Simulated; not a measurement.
Base system: ScCuO₂ (space group P6_3/mmc, No. 194; a = 3.203 Å, c = 11.284 Å). Axes: x lies along a and z along c of the hexagonal cell.

The values are results of PBEsol/PAW, no SOC, not measurements.

The change: the cell is stretched by 2.25 % along x with no lateral relaxation; the atoms relax in the strained cell.

Q: Predict the stress tensor and what it implies for the stiffness.

A: Stress of the strained cell less that of the base (GPa, compression positive):
```
  -4.62    0.00    0.00
   0.00   -1.55    0.00
   0.00    0.00   -2.30
```

Then −Δσ_ii/ε with ε = 0.0225 gives secant stiffness values (nonlinear terms included at this strain): C11 ≈ 205 GPa, C12 ≈ 69 GPa and C13 ≈ 102 GPa.

As a check, the harmonic strain energy −½ V₀ Δσ:ε is 4.1 meV/atom; the computed energy rise is 4.2 meV/atom.

No phonon test of stability was made. No Hubbard U is applied. All final runs are without spin polarisation.
